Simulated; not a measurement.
Fermi-surface data of PtSe$_{2}$ (P-3m1)

Consider the following.

```
CELL_PARAMETERS angstrom
      3.73821     0.00000     0.00000
     -1.86910     3.23738     0.00000
      0.00000     0.00000     4.63681
ATOMIC_POSITIONS crystal
  Pt 0.00000 0.00000 0.00000
  Se 0.66667 0.33333 0.72810
  Se 0.33333 0.66667 0.27190
```

Level of theory: PBEsol+D3BJ, rigid bands (plane waves, PAW, scalar-relativistic). How the cell was made: cell and atoms relaxed with PBEsol+d3bj.

| Property | Value |
|---|---|
| density of states at the Fermi level | 0.791 states/(eV·cell), both spins |
| bare Sommerfeld coefficient | 0.62 mJ/(mol of atoms·K²) |
| Drude plasma energy | 3.6 (x), 3.6 (y), 2.8 (z) eV |
| root-mean-square Fermi velocity | 5.5e5 m/s |
| resistivity times τ | 38 (x), 38 (y), 64 (z) ×10⁻²² Ω·m·s |

A metal at this level (no band gap); rigid bands, thermally averaged at 300 K, both spins. Spin-orbit coupling is left out, which matters with elements this heavy. τ is one relaxation time for all states.

PtSe2 (P-3m1) is a known layered crystal, a semimetal in bulk. This level pulls its layers too close together (c is well below the measured one), which increases the overlap of the valence and conduction bands, so the values hold for this compressed cell.
